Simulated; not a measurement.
Consider AlFe in the CsCl type structure (space group Pm-3m, No. 221; a = 2.875 Å; ferromagnetic). Axes: x, y, z lie along the cube axes.

All numbers come from Kohn–Sham DFT with the PBE functional, run with PAW and 420 eV plane waves, no SOC.

For the base:

```
Property                    Result
-------------------  -------------
Largest site moment        0.73 μB
Magnetic state       ferromagnetic
Band gap                      zero
```

Perturbation: a free-standing slab of 1 layer (2 atoms, 2 a layer) is cut normal to [110], with 15 Å of vacuum and the in-plane cell held at bulk; forces were under the threshold from the start, so the atoms kept their bulk positions.

Q: Estimate the effect on the largest site moment, magnetic state and band gap.

A: The largest site moment increases by 1.68 μB to 2.41 μB; the magnetic state remains ferromagnetic; the band gap remains zero.

Other magnetic orders, which the real material may have, were not ruled out. No phonon test of stability was made.
